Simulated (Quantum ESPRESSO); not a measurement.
Short convergence ladders for a (100) slab of Te (cut from a parent of space group no. 154; 6 atoms in the cell)

```
CELL_PARAMETERS angstrom
      5.91454     0.00000     0.00000
      0.00000     4.64130     0.00000
      0.00000     0.00000    20.07530
ATOMIC_POSITIONS crystal
  Te 0.33333 0.99427 0.39989
  Te 0.00000 0.37787 0.34869
  Te 0.66667 0.37787 0.45109
  Te 0.33333 0.49427 0.60011
  Te 0.00000 0.87787 0.54891
  Te 0.66667 0.87787 0.65131
```

Base method: PBE, GBRV 1.5 ultrasoft (PBE) pseudopotentials (plane waves; Quantum ESPRESSO).

Base settings: ecutwfc = 40 Ry; ecutrho = 200 Ry; occupations = smearing; smearing = fermi-dirac; degauss = 0.0036749 Ry; potentials = {Te: te_pbe_v1.uspp.F.UPF}; K_POINTS = automatic 2 3 1 0 0 0; conv_thr = 1e-10 Ry; mixing_beta = 0.5.

The count of work is k-points × plane waves × bands × iterations; it is no time. Core times come from one kind of shared machine, to one figure; runs under 30 s give none.

**The vacuum**

The mesh stays at the base's, so the ladder's end is converged at best in this setting alone.

Only quantities that move along the ladder and can be compared are tabulated; the gap is left out on so coarse a mesh.

| vacuum between outermost atoms (Å) | free energy less the last step's (meV/atom) | largest difference of a force vector from the last step's (eV/Å) | count of work / last | core time / last (rough) |
|---|---|---|---|---|
| 3.0 | 21.16 | 0.117 | 0.20 | – |
| 5.0 | 2.10 | 0.013 | 0.31 | 0.3 |
| 7.0 | 0.15 | 0.001 | 0.34 | 0.4 |
| 14.0 | 0.00 | 0.000 | 0.59 | 0.4 |
| 30.0 | 0.00 | 0.000 | 1.0 | 1 |

Smallest vacuum between outermost atoms (Å) that holds the forces within 0.02 eV/Å of the last step, with all finer ones: 5.0, at 0.31 of the last step's count of work and about 0.3 of the last step's time; the step before is off by 0.12 eV/Å.

Smallest vacuum between outermost atoms (Å) that holds the free energy within 1 meV/atom of the last step, with all finer ones: 7.0, at 0.34 of the last step's count of work and about 0.4 of the last step's time; the step before is off by 2.1 meV/atom.

**The k-point mesh**

Only quantities that move along the ladder and can be compared are tabulated.

```tsv
K_POINTS	free energy less the last step's (meV/atom)	largest difference of a force vector from the last step's (eV/Å)	count of work / last	core time / last (rough)
automatic 1 2 1 0 0 0	-182.82	1.230	0.047	0.1
automatic 2 3 1 0 0 0	13.44	0.095	0.12	0.1
automatic 3 3 1 0 0 0	1.35	0.020	0.095	0.2
automatic 4 5 1 0 0 0	0.17	0.008	0.20	0.3
automatic 11 13 1 0 0 0	0.00	0.000	1.0	1
```

Coarsest K_POINTS that holds the free energy within 2 meV/atom of the last step, with all finer ones: automatic 3 3 1 0 0 0, at 0.095 of the last step's count of work and about 0.2 of the last step's time; the step before is off by 13 meV/atom.

Coarsest K_POINTS that holds the forces within 0.01 eV/Å: not settled: the last two steps still differ by 0.008 eV/Å, over half the tolerance, so the ladder does not show it.

**The plane-wave cutoff**

Moved along: ecutrho.

The mesh stays at the base's, so the ladder's end is converged at best in this setting alone.

Only quantities that move along the ladder and can be compared are tabulated; the gap is left out on so coarse a mesh.

| ecutwfc | free energy less the last step's (meV/atom) | count of work / last | core time / last (rough) |
|---|---|---|---|
| 20 Ry | 4.14 | 0.14 | – |
| 28 Ry | 0.72 | 0.21 | 0.2 |
| 40 Ry | 0.28 | 0.47 | 0.2 |
| 48 Ry | 0.19 | 0.50 | 0.4 |
| 80 Ry | 0.00 | 1.0 | 1 |

Coarsest ecutwfc that holds the free energy within 2 meV/atom of the last step, with all finer ones: 28 Ry, at 0.21 of the last step's count of work and about 0.2 of the last step's time; the step before is off by 4.1 meV/atom.

On the base run: the starting cell comes from a database of computed structures (which also holds hypothetical and non-ambient phases and stackings), without a prior relaxation at this level. The slab is cut from that crystal, and its faces are unrelaxed. Its lattice was rescaled by up to half a per cent. Spin polarisation is off, though cut faces can carry moments; a gap of a slab can lie between surface states.
